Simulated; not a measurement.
Troubleshooting the program: a failed run on the (110) slab of NiAl (cut from a parent of space group no. 221; 6 atoms in the cell). The aim is a self-consistent single point with DFT, PBE, plane waves, default PAW files.

Cell that was meant: a = 2.9386 Å, b = 4.1557 Å, c = 18.0871 Å, α = 90.00°, β = 90.00°, γ = 90.00°.

Part of the input:

Input:
```yaml
    - [0.00000000, 4.15574000, 0.00000000]
    - [0.00000000, 0.00000000, 18.08710000]
  atoms:
    - { symbol: Al, position: [1.46927600, 1.79452300, 6.99999700] }
    - { symbol: Al, position: [1.46927600, 3.87239300, 9.04360400] }
    - { symbol: Al, position: [1.46927600, 1.79452300, 11.08710300] }
    - { symbol: Ni, position: [0.00000000, 3.87239300, 6.99999700] }
    - { symbol: Ni, position: [0.00000000, 1.79452300, 9.04360400] }
    - { symbol: Ni, position: [0.00000000, 3.87239300, 11.08710300] }
kpoints:
  mp_grid: { grid: [9, 7, 1] }
hamiltonian:
```

Output (repeated stretches shortened):

```
SCF iter   1: F=—  HF=-66057.889320 eV  |F-HF|=—  |Δ(HF+E_count)|=         —  Δρ=3.61e0  dr2=5.16e4  ethr=1.77e-3  p=0.618 e·Å  D=5.06e-1 V/Å  ΔV_dip=-9.16 eV  dr2_dipole=7.05e-1  V_vac-E_F(+/−)=1632.04/1641.49 eV  ⟨swp⟩=63.1  Hψ=34160  notcnv=0  defer=93
all-band conjugate gradients solve this SCF's bands
efield: sawtooth ramp at fractional position 0.4936 (placed from the atoms, in the widest stretch of the axis that holds none …
   [... lines left out ...]
SCF iter  24: F=—  HF=-18586.030783 eV  |F-HF|=—  |Δ(HF+E_count)|=   5.97e-7  Δρ=9.28e-6  dr2=1.30e-7  ethr=4.79e-9  p=-0.000 e·Å  D=-2.20e-4 V/Å  ΔV_dip=0.00 eV  dr2_dipole=2.77e-10  V_vac-E_F(+/−)=4.12/4.11 eV  ⟨swp⟩=3.7  Hψ=3156  notcnv=0  defer=10
SCF iter  25: F=-18586.030784 eV  HF=-18586.030783 eV  |F-HF|=5.74e-8  |Δ(HF+E_count)|=   7.68e-7  Δρ=3.26e-6  dr2=2.00e-8  ethr=1.59e-10  p=-0.000 e·Å  D=-2.27e-4 V/Å  ΔV_dip=0.00 eV  dr2_dipole=3.50e-10  V_vac-E_F(+/−)=4.12/4.11 eV  ⟨swp⟩=38.2  [...]
Error: refused after 25 iterations: one_centre_occupation = 3.23e0 (threshold 2.00e0); read on the Ni atom at site 4 (counted from 0), in its partial waves of l = 1. The loop had accepted its state. The figure is how many electrons the atom's PAW partial-wave expansion lays in one spin orbital inside its sphere. Of a state that the partial waves describe, at an atom whose sphere does not reach far into another's, it is at most what a level can hold: about one, and more with the corrected tetrahedra; the threshold leaves room over one. Most likely the run has filled a ghost state, a level that the dataset's projectors bind and the atom lacks (a dataset that is sound under one [...]
```

Problem. What caused this, and what should be changed?

Solution. The fault is fractional and Cartesian coordinates mixed up. The same three numbers mean different points as fractional and as Cartesian coordinates. To fix it, make label and numbers agree, by changing either. The run ended without a result after 25 iterations.

The sound input it was made from differs as follows (other fixes are possible):
```diff
-    - { symbol: Al, position: [1.46927600, 1.79452300, 6.99999700] }
-    - { symbol: Al, position: [1.46927600, 3.87239300, 9.04360400] }
-    - { symbol: Al, position: [1.46927600, 1.79452300, 11.08710300] }
-    - { symbol: Ni, position: [0.00000000, 3.87239300, 6.99999700] }
-    - { symbol: Ni, position: [0.00000000, 1.79452300, 9.04360400] }
-    - { symbol: Ni, position: [0.00000000, 3.87239300, 11.08710300] }
+    - { symbol: Al, position: [0.50000000, 0.43181800, 0.38701600] }
+    - { symbol: Al, position: [0.50000000, 0.93181800, 0.50000300] }
+    - { symbol: Al, position: [0.50000000, 0.43181800, 0.61298400] }
+    - { symbol: Ni, position: [0.00000000, 0.93181800, 0.38701600] }
+    - { symbol: Ni, position: [0.00000000, 0.43181800, 0.50000300] }
+    - { symbol: Ni, position: [0.00000000, 0.93181800, 0.61298400] }
```

With that input, the run converged in 8 iterations: free energy E − TS (on the zero of these files) -19133.0408 eV; Fermi level (on the code's own zero) 1.35 eV; largest force (vector length) 0.701 eV/Å (DFT, PBE, plane waves, default PAW files).

On the sound input: the starting cell has typed, rounded lattice constants, without a prior relaxation at this level. The slab is cut from that crystal, and its faces are unrelaxed. Its lattice was rescaled in the plane by a random factor within 2.5 % of one. Spin polarisation is off.
